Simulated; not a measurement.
Levels about the gap of amorphous Si20B10N30 (60 atoms in a cell of 705 Å³, 2.57 g/cm³; zone centre alone, so wide bands show as single levels with stretches between that a denser mesh fills), at the geometry that PBE relaxed, where it gives 1.6 GPa on a denser mesh. The participation number counts the atoms over which a state spreads; weights are charges in smoothed Voronoi cells. The levels come from a single point, so bond lengths are those of that geometry. Method of the levels: PBE, scalar-relativistic without spin-orbit coupling. Sampling: the zone centre alone; Fermi-Dirac width 0.02 eV; no spin polarisation. The usual formal charges leave 20 electrons over, so the level spacing at the Fermi energy parts defect or band states and needn't be the band gap. At PBE the highest filled level is localised (a band-tail or defect state), and the lowest empty level, which stands apart from those above it, also spreads over fewer atoms than they do.

The cell was made by melting and quenching with the CHGNet potential and then relaxed with DFT. N atoms were pushed apart under 1.9 Å during the dynamics, to hinder bonds among them. The hot cell started wider than the set density and was brought back towards it in steps. It is the lowest in DFT energy of 2 quenches. It is a model cell: composition and starting density were chosen by hand, and all elements were melted together. No dispersion term was used. Its density started from a set value of 2.40 and ended at 2.57 g/cm³. The simulated quench (nominally 630 K/ps over its main leg) is rapid and tends to freeze in more defects than a deposited or slowly cooled glass has. Values belong to this one cell and scatter from quench to quench. The volume was free in the relaxation, at fixed shape. Stress components on the final sampling reach 4.6 GPa. On a 2×2×2 Γ-centred mesh force components of up to 0.24 eV/Å stay, since the relaxation ran on the zone centre alone. Cycles of charging lowered its energy after that relaxation.

```csv
"E - E(highest filled), eV",filling,participation number,largest on,weight N,weight Si,weight B
-1.05,filled,25.9,"Si, 4 neighbours",0.65,0.28,0.07
-0.94,filled,23.5,"N, 3 neighbours",0.59,0.32,0.09
-0.82,filled,23.1,"N, 3 neighbours",0.81,0.14,0.05
-0.64,filled,25.9,"N, 3 neighbours",0.66,0.22,0.12
-0.33,filled,19.5,"Si, 4 neighbours",0.47,0.44,0.08
-0.26,filled,21.1,"Si, 4 neighbours",0.44,0.38,0.18
0.00,filled,7.0,"N, 2 neighbours",0.57,0.34,0.10
1.33,empty,12.4,"N, 4 neighbours",0.39,0.42,0.19
2.25,empty,24.1,"Si, 4 neighbours",0.35,0.50,0.15
2.42,empty,20.1,"Si, 4 neighbours",0.33,0.52,0.15
2.70,empty,23.5,"B, 3 neighbours",0.35,0.32,0.32
2.88,empty,33.0,"Si, 4 neighbours",0.37,0.44,0.18
2.99,empty,31.5,"Si, 4 neighbours",0.33,0.52,0.15
3.10,empty,31.1,"Si, 4 neighbours",0.35,0.44,0.21
```

Most localised among these is the filled level at +0.00 eV, on a N atom, which has 2 neighbours (B 1.40 Å, Si 1.64 Å).
